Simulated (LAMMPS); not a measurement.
MD of SiC (zinc blende) at zero pressure, 1000 atoms, as a liquid; each row is its own run.

Level of theory: classical MD, pair style vashishta, file SiC.vashishta (LAMMPS).

| T (K) | viscosity (mPa s) |
|---|---|
| 2320 | 4.10 |
| 2610 | 2.80 |
| 4060 | 1.07 |
| 4640 | 0.699 |

Task: Fit an Arrhenius law, ln y = a + b / x, to these rows (x is the first column, y the second) and predict the run at x = 2900.

Result: Least squares gives a = -1.9655 and b = 7847. The slope times kB gives an activation energy of 0.68 eV. At x = 2900 the fit predicts 2.10 mPa s. The run itself gave 2.27 ± 0.21 mPa s, so the fit is about 8 % low, within the run's error.

Caution: at ambient pressure real SiC sublimes or decomposes before or as it melts, so this liquid is the model's.

Caution: a run this short can hold a crystal over, or a liquid under, the potential's own melting point, which these runs don't give.

Caution (rows 2900; 4640): enthalpy drifts during the constant-pressure average: a transition or slow ageing; fluctuation values are void.
